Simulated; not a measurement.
Defect migration in beta Ge3N4: N vacancy, charge state +1. The step: a nearby N atom hops onto the vacant site (strongly reconstructed ends); the atom moves 3.00 Å along (0.33, 0.30, -0.50) of the unit cell; at the end one Ge stands off the lattice site; the moving atom starts with neighbours 2 Ge at 1.86, Ge at 1.89 Å and ends with 2 Ge at 1.85, Ge at 1.86 Å. DFT values are from the program (plane-wave PAW, 420 eV unless said) in a cell of 84 host sites, spin-restricted, static, with no finite-size correction. The charge state is imposed; whether it is stable for some Fermi level was not computed. Forms of the defect that were not tried may lie lower. The start lies 0.16 eV above the lowest site run (PBE). For the PBE band: the saddle point's order was not checked.

```tsv
Level	Forward barrier (eV)	Cost of the band or of the saddle's single point
PBE, one k-point at (0.250, 0.250, 0.250), band relaxed	3.40	roughly 30 core-minutes
PBE, a 2×2×2 k-point mesh shifted by half a step along c, same geometries	3.39	very roughly 2.2 core-minutes
r2SCAN at 500 eV, one k-point at (0.250, 0.250, 0.250), same geometries	?	very roughly 70 core-seconds
```

Question: Fill in the missing entries.

Answer: 
- r2SCAN at 500 eV, one k-point at (0.250, 0.250, 0.250), same geometries, Forward barrier (eV): 3.95

The program is a quantum-chemistry and plane-wave code.
